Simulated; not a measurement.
Take IrS$_{2}$ in the fluorite structure (space group Fm-3m, No. 225; a = 5.8153 Å) as the base.

The values are results of r2SCAN (plane waves to 500 eV, PAW, spin-orbit coupling left out), not measurements.

For the base:

The lattice parameter a is 5.815 Å. The space group is Fm-3m (No. 225).

Modification: full substitution S → Se, then cell and atoms are relaxed.

Tabulated Pauling electronegativity and covalent radius: S 2.58, 1.05 Å; Se 2.55, 1.20 Å.

Estimate the effect on the lattice parameter a.

The lattice parameter a increases by 0.307 Å to 6.122 Å.

A substituted structure can be a hypothetical phase: it was relaxed in the symmetry of its start and not tested for stability. Run without spin polarisation: IrS2 and IrSe2 (both with an odd electron count). The base is a generated model structure; IrS2 need not exist in this form.

The program is a code for electronic structure.
